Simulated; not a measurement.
## GeS: response to strain

The parent structure is GeS in the GeS type structure (space group Pnma, No. 62; layered, stacked along the Cartesian x axis).

```yaml
crystal:
  lattice:
    - [10.66092, 0.00000, 0.00000]
    - [0.00000, 3.68123, 0.00000]
    - [0.00000, 0.00000, 4.35573]
  atoms:
    - { symbol: Ge, position: [0.62456, 0.75000, 0.63494] }
    - { symbol: Ge, position: [0.87544, 0.25000, 0.13494] }
    - { symbol: Ge, position: [0.37544, 0.25000, 0.36506] }
    - { symbol: Ge, position: [0.12456, 0.75000, 0.86506] }
    - { symbol: S, position: [0.34932, 0.75000, 0.99502] }
    - { symbol: S, position: [0.15068, 0.25000, 0.49502] }
    - { symbol: S, position: [0.65068, 0.25000, 0.00498] }
    - { symbol: S, position: [0.84932, 0.75000, 0.50498] }
```

Cartesian axes are those of the cell as printed.

Strains are applied to the cell and any free atomic positions relax; under biaxial strain the out-of-plane vector relaxes too.

Calculations: PBE-D3(BJ), spin-orbit coupling left out.

Notes on the quantities. pressure: mean of the normal stresses, compression positive.

```json
[
 {"change": "base", "volume per atom": "21.37 Å³", "band gap": "1.24 eV", "pressure": "0.00 GPa", "gap character": "indirect, Γ–Z (67 % along) → Γ", "smallest direct gap": "1.26 eV"},
 {"change": "biaxial strain −1.84 %, plane normal [001], relaxed out of plane", "volume per atom": "___", "band gap": "___", "pressure": "___", "gap character": "indirect, Γ → Y–Γ (29 % along)", "smallest direct gap": "___"},
 {"change": "biaxial strain +0.18 %, plane normal [001], relaxed out of plane", "volume per atom": "21.39 Å³", "band gap": "1.22 eV", "pressure": "-0.09 GPa", "gap character": "indirect, Γ–Z (67 % along) → Γ", "smallest direct gap": "1.25 eV"},
 {"change": "biaxial strain +1.69 %, plane normal [001], relaxed out of plane", "volume per atom": "21.58 Å³", "band gap": "1.11 eV", "pressure": "-0.71 GPa", "gap character": "indirect, Γ–Z (67 % along) → Γ", "smallest direct gap": "1.18 eV"},
 {"change": "isotropic strain −0.38 %", "volume per atom": "21.13 Å³", "band gap": "1.18 eV", "pressure": "0.73 GPa", "gap character": "indirect, Γ–Z (67 % along) → Γ", "smallest direct gap": "1.24 eV"},
 {"change": "uniaxial strain ε_yy = +0.51 %", "volume per atom": "21.48 Å³", "band gap": "1.29 eV", "pressure": "-0.39 GPa", "gap character": "indirect, Γ–Z (67 % along) → Γ", "smallest direct gap": "1.30 eV"},
 {"change": "uniaxial strain ε_zz = +2.26 %", "volume per atom": "21.85 Å³", "band gap": "1.30 eV", "pressure": "-1.17 GPa", "gap character": "indirect, Γ → Y–Γ (29 % along)", "smallest direct gap": "1.37 eV"},
 {"change": "tensor shear ε_yz = −1.11 %", "volume per atom": "21.37 Å³", "band gap": "1.23 eV", "pressure": "0.05 GPa", "gap character": "indirect, B–Γ (33 % along) → Γ", "smallest direct gap": "1.26 eV"}
]
```

Problem. Some entries are withheld; estimate them.

Solution. 
- biaxial strain −1.84 %, plane normal [001], relaxed out of plane, volume per atom: 21.19 Å³
- biaxial strain −1.84 %, plane normal [001], relaxed out of plane, band gap: 1.20 eV
- biaxial strain −1.84 %, plane normal [001], relaxed out of plane, pressure: 0.95 GPa
- biaxial strain −1.84 %, plane normal [001], relaxed out of plane, smallest direct gap: 1.40 eV

Whether these cells are dynamically stable was not tested. The D3 term's C6 switches between coordination references near this geometry, which can add small steps to energies. Labels are those of the standard path for the cell's own space group.
